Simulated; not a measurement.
ZnF2: response to strain

The reference is ZnF2 in the rutile structure (space group P4_2/mnm, No. 136).

```xyz
6
Lattice="4.7173 0.0000 0.0000 0.0000 4.7173 0.0000 0.0000 0.0000 3.1285" Properties=species:S:1:pos:R:3 pbc="T T T"
Zn     0.0000     0.0000     0.0000
Zn     2.3587     2.3587     1.5643
F      1.4333     1.4333     0.0000
F      3.7919     0.9254     1.5643
F      0.9254     3.7919     1.5643
F      3.2841     3.2841     0.0000
```

Cartesian axes are those of the cell as printed.

Strains are applied to the cell and any free atomic positions relax.

All numbers come from plane-wave PAW DFT at the PBEsol level (unnamed code 420 eV), no spin-orbit coupling.

| case | electron mass | volume per atom | band gap |
|---|---|---|---|
| base | 0.40 mₑ along c, 0.44 mₑ across (at Γ) | 11.60 Å³ | 3.45 eV |
| uniaxial strain ε_zz = −3.00 % | 0.41 mₑ along z, 0.45 mₑ across (at Γ) | 11.26 Å³ | 3.52 eV |
| uniaxial strain ε_zz = −2.40 % | 0.41 mₑ along z, 0.45 mₑ across (at Γ) | 11.32 Å³ | 3.51 eV |
| uniaxial strain ε_zz = −1.80 % | 0.40 mₑ along z, 0.45 mₑ across (at Γ) | 11.39 Å³ | 3.50 eV |
| uniaxial strain ε_zz = −1.20 % | 0.40 mₑ along z, 0.44 mₑ across (at Γ) | 11.46 Å³ | 3.48 eV |
| uniaxial strain ε_zz = −0.60 % | 0.40 mₑ along z, 0.44 mₑ across (at Γ) | 11.53 Å³ | 3.47 eV |

Effective masses come from finite differences of ±0.01 Å⁻¹. No phonon test of stability was made.
